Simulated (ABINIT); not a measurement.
```
Y3Sb
1.0
    6.86923     0.00000     0.00000
   -3.43461     5.94893     0.00000
    0.00000     0.00000     5.52732
Y Sb
6 2
Direct
  0.17009   0.82991   0.25000
  0.82991   0.17009   0.75000
  0.34018   0.17009   0.75000
  0.65982   0.82991   0.25000
  0.17009   0.34018   0.25000
  0.82991   0.65982   0.75000
  0.33333   0.66667   0.75000
  0.66667   0.33333   0.25000
```

Level of theory: LDA (PW92), PAW (JTH v2.0 LDA PAW) (plane waves; ABINIT).

The set-up and first iterations of an ABINIT log for Y₃Sb (P6_3/mmc, 8 atoms in the cell):

```
 DATASET    1 : space group P6_3/m m c (#194); Bravais hP (primitive hexag.)

 DATASET    2 : space group P6_3/m m c (#194); Bravais hP (primitive hexag.)

 -outvars: echo values of preprocessed input variables --------
            acell      1.2980963731E+01  1.2980963731E+01  1.0445121003E+01 Bohr
             ecut      1.99916330E+01 Hartree
           enunit           2
           getden1          0
           getden2          1
             iscf1         17
             iscf2         -2
              ixc       -1012
           jdtset        1    2
           kptopt1          1
           kptopt2         -7
         kptrlatt        3    0    0      0    3    0      0    0    3
          kptrlen1     3.13353630E+01
          kptrlen2     3.00000000E+01
            natom           8
            nband1         60
            nband2         64
           nbdbuf1          0
           nbdbuf2          2
           ndtset           2
   [... lines left out ...]
                       1.7009000001E-01  3.4018000001E-01  2.5000000000E-01
                       8.2991000001E-01  6.5982000000E-01  7.5000000000E-01
                       3.3333333335E-01  6.6666666667E-01  7.5000000000E-01
                       6.6666666668E-01  3.3333333334E-01  2.5000000000E-01
            znucl       39.00000   51.00000

== DATASET  1 ==================================================================

 Real(R)+Recip(G) space primitive vectors, cartesian coordinates (Bohr,Bohr^-1):
 R(1)= 12.9809637 -0.0000001  0.0000000  G(1)=  0.0770359  0.0444767  0.0000000
 R(2)= -6.4904818 11.2418444  0.0000000  G(2)=  0.0000000  0.0889534  0.0000000
 R(3)=  0.0000000  0.0000000 10.4451210  G(3)=  0.0000000  0.0000000  0.0957385
 Unit cell volume ucvol=  1.5242562E+03 bohr^3
 Angles (23,13,12)=  9.00000000E+01  9.00000000E+01  1.20000000E+02 degrees

 Coarse grid specifications (used for wave-functions):

 getcut: wavevector=  0.0000  0.0000  0.0000  ngfft=  54  54  45
         ecut(hartree)=     19.992   => boxcut(ratio)=   2.06727

 Fine grid specifications (used for densities):

 getcut: wavevector=  0.0000  0.0000  0.0000  ngfft=  75  75  60
         ecut(hartree)=     39.983   => boxcut(ratio)=   2.00297

   1.31682194E+04                                ecore*ucvol(ha*bohr**3)

_setup2: Arith. and geom. avg. npw (full set) are    6515.667    6515.644
--- !BeginCycle
solver: {iscf: 17, nstep: 100, nline: 4, wfoptalg: 10, }
tolerances: {tolvrs: 1.00E-10, }
...

     iter   Etot(hartree)      deltaE(h)  residm     nres2
 ETOT  1  -395.06744819013    -3.951E+02 1.269E+00 1.499E+01
 ETOT  2  -398.89104279753    -3.824E+00 2.034E-02 6.013E+00
 ETOT  3  -398.88325755679     7.785E-03 9.115E-03 1.954E+00
 ETOT  4  -398.87892933018     4.328E-03 7.613E-03 1.333E-01
 ETOT  5  -398.87852302322     4.063E-04 3.726E-03 3.178E-02
```

### Question
How does the run end?

### Answer
The self-consistent stage converges in 12 steps. The band-structure stage after it (dataset 2, at fixed density) reaches its limit of 100 iterations with a largest residual of 1.6e-12 at one k-point, just above the threshold of 1e-12. ABINIT therefore warns that this stage is not converged, but it still writes the bands, and the miss is slight. The log goes on:

```
   [... 3 lines left out ...]
 ETOT  9  -398.87849033634    -5.860E-09 3.925E-04 1.600E-07
 ETOT 10  -398.87849033592     4.214E-10 2.915E-04 2.233E-08
 ETOT 11  -398.87849033597    -4.741E-11 2.425E-04 7.730E-10
 ETOT 12  -398.87849033597    -2.217E-12 1.732E-04 4.231E-11
 At SCF step   12       nres2   =  4.23E-11 < tolvrs=  1.00E-10 =>converged.

 Cartesian components of stress tensor (hartree/bohr^3)
  sigma(1 1)=  1.38930660E-04  sigma(3 2)=  0.00000000E+00
  sigma(2 2)=  1.38930660E-04  sigma(3 1)=  0.00000000E+00
  sigma(3 3)=  1.74517868E-04  sigma(2 1)=  4.65040447E-13

 ----iterations are completed or convergence reached----

 reduced coordinates (array xred) for    8 atoms
       0.170090000014      0.829910000000      0.250000000000
       0.829910000011      0.170090000004      0.750000000000
       0.340180000016      0.170090000004      0.750000000000
       0.659820000009      0.829910000000      0.250000000000
       0.170090000014      0.340180000006      0.250000000000
       0.829910000011      0.659819999998      0.750000000000
       0.333333333346      0.666666666669      0.750000000000
       0.666666666679      0.333333333335      0.250000000000
 cartesian forces (eV/Angstrom) at end:
   [... lines left out ...]
 Fermi (or HOMO) energy (hartree) =   0.32171   Average Vxc (hartree)=  -0.37691
 Fermi (or HOMO) energy (eV) =   8.75415   Average Vxc (eV)= -10.25635
total_energy        : -3.98878489794071E+02
-Cartesian components of stress tensor (GPa)         [Pressure= -4.4365E+00 GPa]
 Unit cell volume ucvol=  1.5242562E+03 bohr^3
 scprqt:  WARNING -
   [... lines left out ...]
       0.170090000014      0.829910000000      0.250000000000
       0.829910000011      0.170090000004      0.750000000000
       0.340180000016      0.170090000004      0.750000000000
       0.659820000009      0.829910000000      0.250000000000
       0.170090000014      0.340180000006      0.250000000000
       0.829910000011      0.659819999998      0.750000000000
       0.333333333346      0.666666666669      0.750000000000
       0.666666666679      0.333333333335      0.250000000000

 Calculation completed.
```

The starting cell comes from a database of computed structures (which also holds hypothetical and non-ambient phases and stackings), without a prior relaxation at this level.

The run was DFT, LDA (PW92), plane waves, PAW (JTH v2.0 LDA PAW). Main settings of its input:

- pseudos = [Y.LDA_PW-JTH.xml, Sb.LDA_PW-JTH.xml]
- ecut = 544 eV
- pawecutdg = 1088 eV
- pawxcdev = 0
- occopt = 7
- tsmear = 0.00183747 Ha
- ngkpt = 3 3 3
- nshiftk = 1
- shiftk = 0 0 0
- potentials = JTH v2.0 LDA PAW
- nband = 60
- kptopt = 1
